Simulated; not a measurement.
Run on a (111) slab of Pd (cut from a parent of space group no. 225; 12 atoms in the cell): self-consistent single point.

Level of theory: LDA (PW92), PAW files made with PBE (plane waves).

```
Pd
1.0
    5.57425     0.00000     0.00000
    2.78712     4.82744     0.00000
    0.00000     0.00000    18.52330
Pd
12
Direct
  0.71667   0.71667   0.37790
  0.21667   0.21667   0.37790
  0.71667   0.21667   0.37790
  0.21667   0.71667   0.37790
  0.38333   0.38333   0.50000
  0.88333   0.88333   0.50000
  0.38333   0.88333   0.50000
  0.88333   0.38333   0.50000
  0.05000   0.05000   0.62210
  0.55000   0.55000   0.62210
  0.05000   0.55000   0.62210
  0.55000   0.05000   0.62210
```

Reference input (self-consistent single point, DFT, PBE, plane waves, PAW files): basis.ecutwfc = 30.9 Ry; kpoints.mp_grid.grid = 7 7 1; hamiltonian.xc = pbe; hamiltonian.pseudopotentials = {kind: paw} (the program's default PAW files); scf.occupations.method = cold; scf.occupations.width = 0.0073 Ry; efield.axis = 3; efield.dipole_correction = true. This run's input differs from it in these lines:

Input:
```diff
@@ -23,3 +23,3 @@
 hamiltonian:
-  xc: pbe
+  xc: lda
   pseudopotentials: { paw: { folder: ./paw }, kind: paw }
```

The program printed (abridged):

```
SCF iter   1: F=—  HF=-82144.640996 eV  |F-HF|=—  |Δ(HF+E_count)|=         —  Δρ=1.12e-1  dr2=7.62e1  ethr=3.10e-3  p=0.000 e·Å  D=3.23e-10 V/Å  ΔV_dip=-0.00 eV  dr2_dipole=1.15e-6  V_vac-E_F(+/−)=2.91/2.91 eV  ⟨swp⟩=6.5  Hψ=3995  notcnv=0  defer=18
all-band conjugate gradients solve this SCF's bands
efield: sawtooth ramp at fractional position 0.9500 (placed from the atoms, in the widest stretch of the axis that holds none …
   [... lines left out ...]
SCF iter  12: F=—  HF=-82128.286656 eV  |F-HF|=—  |Δ(HF+E_count)|=   7.37e-8  S|Δr|=    0.00e0  Δρ=3.93e-6  dr2=3.77e-7  ethr=1.13e-9  p=0.000 e·Å  D=2.70e-6 V/Å  ΔV_dip=-0.00 eV  dr2_dipole=1.37e-7  V_vac-E_F(+/−)=5.63/5.63 eV  ⟨swp⟩=1.4  Hψ=984  [...]
SCF iter  13: F=-82128.286656 eV  HF=-82128.286656 eV  |F-HF|=7.20e-8  |Δ(HF+E_count)|=   1.09e-8  S|Δr|=    0.00e0  Δρ=1.70e-6  dr2=6.52e-8  ethr=4.63e-11  p=0.000 e·Å  D=8.57e-7 V/Å  ΔV_dip=-0.00 eV  dr2_dipole=1.70e-8  V_vac-E_F(+/−)=5.63/5.63 eV [...]
SCF 1 converged in 13 iterations: F = -82128.286656 eV  dr2 = 6.52e-8
Stability not checked (fill_not_monotonic)
Free energy (F): -82128.286656 eV
Internal energy: -82128.300549 eV  (E = F + TS)
E sigma→0 (E₀):  -82128.291287 eV
Entropy (-TS):   0.013893 eV (1.158 meV/atom)
Fermi energy:    3.204719 eV
Dipole field:    D = -0.000110 V/Å  (p = -0.000304 e·Å, saw-weighted, corrected)
Work function:   Φ+ = 5.6290 eV   Φ− = 5.6269 eV
Levels:          The Fermi level and band energies are counted from a zero that moves with the ramp; work functions are not
--- Forces (eV/Å), atoms counted from 1 ---
   [... lines left out ...]
  atom   6  Pd     0.00000000    -0.00000000    -0.00042456
  atom   7  Pd    -0.00000000    -0.00000000    -0.00042456
  atom   8  Pd     0.00000000    -0.00000000    -0.00042456
  atom   9  Pd     0.00000000    -0.00000000    -0.54748712
  atom  10  Pd    -0.00000000    -0.00000000    -0.54748712
  atom  11  Pd    -0.00000000    -0.00000000    -0.54748712
  atom  12  Pd     0.00000000    -0.00000000    -0.54748712
```

The run converged in 13 iterations. Against the reference run the largest force goes from 0.090 to 0.548 eV/Å.

The starting cell comes from a database of computed structures (which also holds hypothetical and non-ambient phases and stackings), without a prior relaxation at this level. The slab is cut from that crystal, and its faces are unrelaxed. Its lattice was rescaled in the plane by a random factor within 2.5 % of one. Spin polarisation is off.
